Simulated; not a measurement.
The parent structure is GaAs in the zinc blende structure (space group F-43m, No. 216).

```yaml
crystal:
  lattice:
    - [0.00000, 2.83278, 2.83278]
    - [2.83278, 0.00000, 2.83278]
    - [2.83278, 2.83278, 0.00000]
  atoms:
    - { symbol: As, position: [0.75000, 0.75000, 0.75000] }
    - { symbol: Ga, position: [0.00000, 0.00000, 0.00000] }
```

All numbers come from r2SCAN (PAW, spin-orbit coupling left out), earlier PAW set.

Base values:

| Property | Result |
|---|---|
| Band gap | 0.97 eV |
| Electron mass | 0.051 mₑ (at Γ) |
| Width of the top valence band | 3.40 eV |

Perturbation: an isotropic linear strain of −0.91 %, atoms relaxed at fixed cell.

**Question.** What does the calculation give for the band gap after the change?

**Answer.** The band gap grows by 0.22 eV, from 0.97 eV to 1.19 eV.

**Question.** Estimate the effect on the electron mass.

**Answer.** The electron mass (principal values) goes from 0.051 mₑ (at Γ) to 0.061 mₑ (at Γ).

**Question.** Estimate the effect on the energy relative to the base.

**Answer.** The energy increases by 4.0 meV/atom.

**Question.** What happens to the width of the top valence band?

**Answer.** The width of the top valence band rises by 0.13 eV to 3.53 eV.

Masses are band curvatures over ±0.01 Å⁻¹ around the edge. One number stands for values within 4 % of each other. No phonon test of stability was made.
